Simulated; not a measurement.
Start of a relaxation of MoTe2 on HfS2 (HfS2 octahedral (1T); MoTe2 trigonal-prismatic (1H); facing Te atop S, which symmetry holds and which is mostly a maximum against sliding; layers strained to one cell):

```yaml
crystal:
  lattice:
    - [3.61773, 0.00000, 0.00000]
    - [-1.80887, 3.13305, 0.00000]
    - [0.00000, 0.00000, 27.62000]
  atoms:
    - { symbol: S, position: [0.66667, 0.33333, 0.32585] }
    - { symbol: Hf, position: [0.00000, 0.00000, 0.37835] }
    - { symbol: S, position: [0.33333, 0.66667, 0.43085] }
    - { symbol: Te, position: [0.33333, 0.66667, 0.54308] }
    - { symbol: Mo, position: [0.00000, 0.00000, 0.60862] }
    - { symbol: Te, position: [0.33333, 0.66667, 0.67415] }
```

Method: PBE+D3(BJ) (plane waves to 420 eV, PAW). Spin–orbit coupling is left out; the runs are not spin-polarised. Its k-point mesh 9×9×1, Fermi–Dirac width 0.01 eV. A dipole correction is on.

Held fixed: the whole cell; free forces relaxed under 0.012 eV/Å.

Task: What does it relax into, and how much energy is released?

Result: The energy falls by 0.133 eV, and the end has space group P3m1, which the start had and the run cannot lower; the largest move of an atom within the cell is 0.288 Å (Te4).

```yaml
crystal:
  lattice:
    - [3.61773, 0.00000, 0.00000]
    - [-1.80887, 3.13305, 0.00000]
    - [0.00000, 0.00000, 27.62000]
  atoms:
    - { symbol: S, position: [0.66667, 0.33333, 0.31654] }
    - { symbol: Hf, position: [0.00000, 0.00000, 0.36924] }
    - { symbol: S, position: [0.33333, 0.66667, 0.42186] }
    - { symbol: Te, position: [0.33333, 0.66667, 0.55351] }
    - { symbol: Mo, position: [0.00000, 0.00000, 0.61774] }
    - { symbol: Te, position: [0.33333, 0.66667, 0.68201] }
```
